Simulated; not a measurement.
Take SiO₂ (space group P4_2/nmc, No. 137; a = 2.821 Å, c = 8.603 Å) as the base.

The change: an isotropic linear strain of +3.03 %; the atoms relax in the strained cell.

Levels (PAW): PBEsol (420 eV, no spin-orbit coupling); r2SCAN (500 eV, no spin-orbit coupling).

The geometry is relaxed with PBEsol.

| Quantity | Result |
|---|---|
| PBEsol pressure | -6.50 GPa |
| PBEsol lowest conduction level above the VBM at special points | Γ 4.47 eV; Z 5.05 eV; X 7.22 eV; R 7.23 eV |
| PBEsol smallest direct gap | 4.88 eV |

With r2SCAN at the same geometry, the pressure falls by 2.65 GPa to -9.15 GPa (stronger tension); the lowest conduction level above the VBM at special points changes from Γ 4.47 eV; Z 5.05 eV; X 7.22 eV; R 7.23 eV to Γ 5.28 eV; Z 5.89 eV; X 8.25 eV; R 8.26 eV; the smallest direct gap goes up by 0.81 eV (4.88 eV → 5.69 eV).

Single-point levels were not relaxed again; they use the geometry named. No symmetry-breaking start was tried, so stability is untested. SiO2 in this structure type is a model phase that may not exist.
